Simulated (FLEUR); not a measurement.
**Equation of state of hcp Be (space group 194): energy against volume (FLEUR, LDA)**

```yaml
crystal:
  lattice:
    - [2.20093, 0.00000, 0.00000]
    - [-1.10047, 1.90606, 0.00000]
    - [0.00000, 0.00000, 3.44076]
  atoms:
    - { symbol: Be, position: [0.66667, 0.33333, 0.75000] }
    - { symbol: Be, position: [0.33333, 0.66667, 0.25000] }
```

Method of the run: LDA (Perdew-Zunger), all-electron FLAPW (FLEUR), scalar-relativistic valence (FLEUR). Settings: Kmax = 4.9 1/bohr; GmaxXC = 14.7 1/bohr; xcFunctional = pz; jspins = 1; l_soc = F; mode = hist; fermiSmearingEnergy = 0.00183747 Htr; mesh (inpgen div1-3) = 30 30 17; inpgen gamma flag = true; Gmax = 14.7 1/bohr; numbands = 0; maxIterBroyd = 25; imix = Anderson; alpha = 0.05; precondParam = 0; minDistance = 1e-05 me/bohr^3. The cell above is the first row's. The rows scale it uniformly. In all rows fractional positions and the k mesh are held. E is the free energy at the stated smearing, counted from the lowest row.

```csv
V (Å^3/atom),E (meV/atom)
7.217,6.63
7.374,1.83
7.531,0.00
7.688,0.89
7.845,4.26
8.002,9.90
8.159,17.62
8.315,27.24
8.472,?
```

Question: Using the third-order Birch-Murnaghan form, a cubic in V^(-2/3), estimate the missing E at V = 8.472 from the other rows, showing the fit.

Answer: With u = V^(-2/3) - 0.255, the rows have u = 0.012770, 0.008956, 0.005274, 0.001719, -0.001718, -0.005042, -0.008259, -0.011354. Least squares gives E = 2.256 - 979.05·u + 105603·u² - 167473·u³. Residuals (row less fit): 0.004, -0.008, -0.005, 0.006, 0.009, 0.002, -0.020, 0.009; standard error 0.013 (degrees of freedom: 4). Its minimum lies at u = 0.004688, so V0 = (0.259688)^(-3/2) = 7.557. There d²E/du² = 206500 and d³E/du³ = -1005000, so B0 = (4/9) × 7.557^(-7/3) × 206500 × 0.160218 = 131 GPa (the last factor turns the table's units into GPa), and B0' = 4 + (2/3) × 0.259688 × (-1005000)/206500 = 3.2. At the withheld row, u = -0.014374, so E = 2.256 - 979.05 × (-0.014374) + 105603 × (-0.014374)² - 167473 × (-0.014374)³ = 38.645 meV/atom. The calculation gives 38.61 meV/atom, 0.035 meV/atom below the prediction (0.1 % of the range of E in the table). The row lies outside the fitted rows, so this is an extrapolation. From the scatter of the fitted rows alone, a prediction at this place has a standard error of 0.032 meV/atom, so the miss is 1.1 times that.

Carrying the step between the two nearest rows on in a straight line would have given 36.92, off by 1.69; series whose last step already gives the withheld value aren't shown. The scan was laid around a cell of about the measured size, scaled by a guess for this functional; axis ratios and inner coordinates come from that cell. The runs keep the symmetry of the cell, so they don't test it for distortions. Values depend on the basis (sphere radii, cutoffs, local orbitals), which need not be converged. The shape of the cell and the inner coordinates aren't relaxed, so V0 and B0 belong to this uniform scaling; a relaxed crystal lies no higher in energy and is usually softer. Cutoffs and mesh are single choices, not tested for convergence of this quantity. Series with a scatter that would blur these digits, or in which a gap closes, are not shown. Nor are scans whose minimum lies at an end fitted in this form.
